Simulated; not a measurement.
A run: Mg with a change (uniaxial strain ε_xx = +2.50 %); Kohn–Sham DFT with the PBE functional, run with PAW and 420 eV plane waves, without spin-orbit coupling.

Input:

Input:
```yaml
crystal:
  lattice:
    - [3.2750968574, 0, 0]
    - [-1.6375484287, 2.767138613, 0]
    - [0, 0, 5.1965829109]
  atoms:
    - { symbol: Mg, position: [0.6666666667, 0.3333333333, 0.75] }
    - { symbol: Mg, position: [0.3333333333, 0.6666666667, 0.25] }
basis: { ecutwfc: 420, ecutrho_ratio: 4, xc_grid: 2, fft_grid_basis: typed }
kpoints: { mp_grid: { grid: [21, 21, 11] } }
hamiltonian:
  xc: pbe
  dispersion: none
  pseudopotentials: { kind: paw }
scf: { occupations: { method: fermi_dirac, width: 0.1 }, convergence: { dr2_threshold: 0.0000000002 } }
relax: { f_tol: 0.005, max_steps: 50 }
output: { forces: true, stress: true }
checkpoint: { write: state.ck, write_every: 1000 }
```

Output (explanatory and most iteration lines left out):

```
Relaxation: its limit of steps is 50 (relax.max_steps)
Pseudopotential: Mg, paw, valence charge 10
Crystal: 2 atoms, lattice volume = 47.095 Å³
Basis set: ecut = 420 eV, 941 PW (Γ), exchange–correlation on 48×48×72 points (8 copies of the dense FFT grid, shifted against one another)
Bands: 14, of which v1, the nominal top of the filled ones, is band 10 counted from 1 (9 counted from 0)
Symmetry: 8 space group operations
Space group: Cmcm (ITA 63), of the structure as read, at distance tolerance 3.6e-5 Å
k-points: 726 of 4851
Functional: x = pbe(κ = 0.804, μ = 0.2195149727645171), c = pbe(β = 0.06672455060314922)
SCF iter   1: F=—  HF=-3847.614022 eV  |F-HF|=—  |Δ(HF+E_count)|=         —  Δρ=8.52e-4  dr2=3.98e-4  ethr=1.77e-3  ⟨swp⟩=5.0  Hψ=50901  notcnv=0
SCF iter   2: F=—  HF=-3847.613620 eV  |F-HF|=—  |Δ(HF+E_count)|=   4.02e-4  Δρ=5.60e-4  dr2=1.75e-4  ethr=1.99e-6  ⟨swp⟩=2.0  Hψ=21176  notcnv=0
SCF 1 converged in 7 iterations: F = -3847.613641 eV  dr2 = 4.39e-11
relax step   1: F+E_penalty+E_count = -3847.61364135 eV  Δ(F+E_penalty+E_count) = +0.000e0 eV  max|allowed force component| = 1.872e-2 eV/Å  Δτ_max = 0.0000 Å  (7 SCF iters, accepted)
Crystal: 2 atoms, lattice volume = 47.095 Å³
SCF iter   1: F=—  HF=-3847.613848 eV  |F-HF|=—  |Δ(HF+E_count)|=         —  Δρ=1.55e-4  dr2=1.29e-5  ethr=4.83e-8  ⟨swp⟩=3.0  Hψ=43789  notcnv=0
SCF iter   2: F=—  HF=-3847.613870 eV  |F-HF|=—  |Δ(HF+E_count)|=   2.18e-5  Δρ=7.91e-5  dr2=3.06e-6  ethr=4.83e-8  ⟨swp⟩=1.0  Hψ=10164  notcnv=0
SCF 2 converged in 5 iterations: F = -3847.613871 eV  dr2 = 1.15e-12
relax step   2: F+E_penalty+E_count = -3847.61387062 eV  Δ(F+E_penalty+E_count) = -2.293e-4 eV  max|allowed force component| = 6.345e-3 eV/Å  Δτ_max = 0.0092 Å  (5 SCF iters, accepted)
Crystal: 2 atoms, lattice volume = 47.095 Å³
SCF iter   1: F=—  HF=-3847.613883 eV  |F-HF|=—  |Δ(HF+E_count)|=         —  Δρ=7.66e-5  dr2=3.13e-6  ethr=1.55e-7  ⟨swp⟩=3.9  Hψ=29806  notcnv=0
SCF iter   2: F=—  HF=-3847.613901 eV  |F-HF|=—  |Δ(HF+E_count)|=   1.80e-5  Δρ=3.90e-5  dr2=7.46e-7  ethr=1.56e-8  ⟨swp⟩=1.0  Hψ=15972  notcnv=0
SCF 3 converged in 4 iterations: F = -3847.613901 eV  dr2 = 1.45e-11
relax step   3: F+E_penalty+E_count = -3847.61390113 eV  Δ(F+E_penalty+E_count) = -3.051e-5 eV  max|allowed force component| = 4.442e-4 eV/Å  Δτ_max = 0.0045 Å  (4 SCF iters, accepted)
SCF converged after 4 iterations
Free energy (F): -3847.613901 eV
Internal energy: -3847.586339 eV  (E = F + TS)
E sigma→0 (E₀):  -3847.600120 eV
Entropy (-TS):   -0.027562 eV (-13.781 meV/atom)
Fermi energy:    5.451516 eV
--- Forces (eV/Å), atoms counted from 1 ---
  atom   1  Mg    -0.00000000     0.00044425    -0.00000000
  atom   2  Mg     0.00000000    -0.00044425     0.00000000
--- Stress (GPa, compression-positive) ---
       -1.426752      -0.000000       0.000000
       -0.000000      -0.572894       0.000000
        0.000000       0.000000      -0.502453
  P = ⅓ Tr σ = -0.8340 GPa (-8.340 kbar)
--- Relaxed structure (3 steps of the walk, 3 accepted, 0 SCFs on fresh bases) ---
  atoms:
    - { symbol: Mg, position: [0.6691394295790548, 0.3382788591581098, 0.7500000000000001] }
    - { symbol: Mg, position: [0.330860570420945, 0.6617211408418902, 0.25000000000000006] }
```

Stability against distortions was not tested. The cell was made from Mg in the hcp (Mg type) structure (space group P6_3/mmc, No. 194) by this change: uniaxial strain ε_xx = +2.50 %.
